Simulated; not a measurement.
Consider the following.

End structure of a constructed model of the (111) surface of fcc Rh, a pseudomorphic layer of W in the host's stacking (bottom of the slab: a bare face, its two planes held):

```
CELL_PARAMETERS angstrom
      2.70822     0.00000     0.00000
     -1.35411     2.34539     0.00000
      0.00000     0.00000    30.00000
ATOMIC_POSITIONS crystal
  Rh 0.33333 0.66667 0.26996
  Rh 0.66667 0.33333 0.34367
  Rh 0.00000 0.00000 0.41680
  Rh 0.33333 0.66667 0.49054
  Rh 0.66667 0.33333 0.56401
  Rh 0.00000 0.00000 0.64108
  W  0.33333 0.66667 0.71336
```

Model: 7-atom slab, 13.8 Å thick at the start with caps and adatoms (thin: gaps and levels are the slab's own), 16x16x1 mesh, Fermi-Dirac 0.1 eV, dipole correction, 2 atoms held, the rest relaxed; symmetry of the start imposed; no spin, no spin-orbit, no U. In PBE it lies 0.05 eV a 1x1 cell over the lowest computed structure of the same composition (a pseudomorphic layer of W in the other hollow).

What work function of the top face does PBE give?

5.46 eV
